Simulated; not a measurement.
Here is the system:

```xyz
12
Lattice="5.1540 0.0000 0.0000 0.0000 5.2281 0.0000 0.8739 0.0000 5.2576" Properties=species:S:1:pos:R:3 pbc="T T T"
Zr     2.1148     0.2204     4.1556
Zr     3.9131     5.0077     1.1020
Zr     4.3500     2.8344     3.7308
Zr     1.6779     2.3937     1.5268
O      5.5347     4.3587     4.4365
O      0.4932     0.8694     0.8211
O      0.9301     1.7447     3.4499
O      5.0977     3.4834     1.8077
O      2.3344     3.8823     0.1125
O      3.6935     1.3458     5.1451
O      3.2565     1.2682     2.5163
O      2.7713     3.9599     2.7413
```

Space group of this cell: P2_1/c. The cell is taken as given.

These are r2SCAN (plane waves, PAW) values and carry that method's errors.

The current runs along the normal of the first two printed vectors; no spin-orbit coupling. Scaled by the factor s: all lengths (ions clamped). Meshes 6×6×6 and 6×6 across the current in all rows.

```json
[
 {"s": "0.98", "mean pressure (GPa)": "16.4", "slowest mid-gap decay constant κ (1/Å)": "0.477"},
 {"s": "1.00", "mean pressure (GPa)": "-0.1", "slowest mid-gap decay constant κ (1/Å)": "0.466"},
 {"s": "1.02", "mean pressure (GPa)": "-12.8", "slowest mid-gap decay constant κ (1/Å)": "?"}
]
```

Task: Take the slope of the slowest mid-gap decay constant κ against ln s from the two given rows, extrapolate to s = 1.02, and say what the run there gives.

Result: Slope = (0.477 − 0.466) / ln 0.98 = -0.544 1/Å. The line gives 0.466 + (-0.544) × ln 1.02 = 0.455 1/Å. The run gives 0.454 1/Å, which agrees with the line within the rounding of the rows.
